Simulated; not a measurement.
The parent structure is IrO₂ in the rutile structure (space group P4_2/mnm, No. 136).

Space group P4₂/mnm (No. 136); a = b = 4.472 Å, c = 3.154 Å, α = β = γ = 90.00°

| atom | site | symmetry | x | y | z |
|---|---|---|---|---|---|
| Ir | 2a | m.mm | 0.0000 | 0.0000 | 0.0000 |
| O | 4f | m.2m | 0.3088 | 0.3088 | 0.0000 |

The other end (x = 1) is OsO2 in the rutile structure (space group P4_2/mnm, No. 136; a model cell): 10.52 Å³/atom, gap zero.

Level of theory: PBEsol, no SOC.

Before the change:

The shortest interatomic distance is 1.953 Å.

Now apply this change: a fraction x = 0.75 of the Ir sites is given to Os, ordered in a cell of 12 atoms (starting symmetry C2/m) and fully relaxed.

Tabulated Pauling electronegativity and covalent radius: Ir 2.20, 1.41 Å; Os 2.20, 1.44 Å.

Starting cell:

```yaml
crystal:
  lattice:
    - [-4.47288, 0.00000, 0.00000]
    - [0.00000, -4.47288, 3.15438]
    - [0.00000, 4.47288, 3.15438]
  atoms:
    - { symbol: Os, position: [0.00000, 0.00000, 0.00000] }
    - { symbol: Os, position: [0.00000, 0.50000, 0.50000] }
    - { symbol: Ir, position: [0.50000, 0.00000, 0.50000] }
    - { symbol: Os, position: [0.50000, 0.50000, 0.00000] }
    - { symbol: O, position: [0.69121, 0.84560, 0.15440] }
    - { symbol: O, position: [0.69121, 0.34560, 0.65440] }
    - { symbol: O, position: [0.19121, 0.15440, 0.34560] }
    - { symbol: O, position: [0.19121, 0.65440, 0.84560] }
    - { symbol: O, position: [0.80879, 0.84560, 0.65440] }
    - { symbol: O, position: [0.80879, 0.34560, 0.15440] }
    - { symbol: O, position: [0.30879, 0.65440, 0.34560] }
    - { symbol: O, position: [0.30879, 0.15440, 0.84560] }
```

How does this affect the shortest interatomic distance, deviation of the volume from the linear and mixing energy?

The shortest interatomic distance decreases by 0.0185 Å (1.953 Å → 1.934 Å); the deviation of the volume from the linear (Vegard-type) interpolation is 0.0 %; the mixing energy comes out as -0.02 eV/atom (to 0.01 eV only: unlike meshes or grids).

These are small ordered cells, not random alloys; other orderings at the same x differ. Whether these cells are dynamically stable was not tested. No Hubbard U is applied, and correlation can decide whether such a compound is a metal. All final runs are without spin polarisation. An odd electron count without spin: Os3IrO8.
